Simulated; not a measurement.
ZrO2 (Pnma, No. 62, 12 atoms in the cell; start mp-755089; a measured phase of this formula has another space group), treated with PBE0 (PAW).

Numerical settings: plane-wave cutoff 460 eV, 4×6×4 k mesh (along the axes of the cell as run), Fermi–Dirac smearing 0.01 eV, scalar-relativistic PAW data made under PBE.

Cell (relaxed with PBEsol):

```
CELL_PARAMETERS angstrom
      7.64635     0.00000     0.00000
      0.00000     3.42459     0.00000
      0.00000     0.00000     5.39372
ATOMIC_POSITIONS crystal
  Zr 0.83014 0.25000 0.14329
  Zr 0.16986 0.75000 0.85671
  Zr 0.66986 0.75000 0.64329
  Zr 0.33014 0.25000 0.35671
  O  0.10995 0.25000 0.10887
  O  0.89005 0.75000 0.89113
  O  0.39005 0.75000 0.60887
  O  0.60995 0.25000 0.39113
  O  0.35723 0.75000 0.13051
  O  0.64277 0.25000 0.86949
  O  0.14277 0.25000 0.63051
  O  0.85723 0.75000 0.36949
```

### Question
Estimate the band gap, smallest direct gap on the k points sampled and direct gap at Γ that the calculation returns.

### Answer

- band gap: 6.63 eV
- smallest direct gap on the k points sampled: 6.75 eV
- direct gap at Γ: 6.90 eV

Note: cell and atoms aren't relaxed at this level (largest force component 0.10 eV/Å, pressure 0.9 GPa).

Spin–orbit coupling is not included.

The computed numbers hold no vibrational or temperature effects.

The result took roughly 8 core-minutes.

A start named mp-… is a Materials Project structure, which need not be a measured phase.
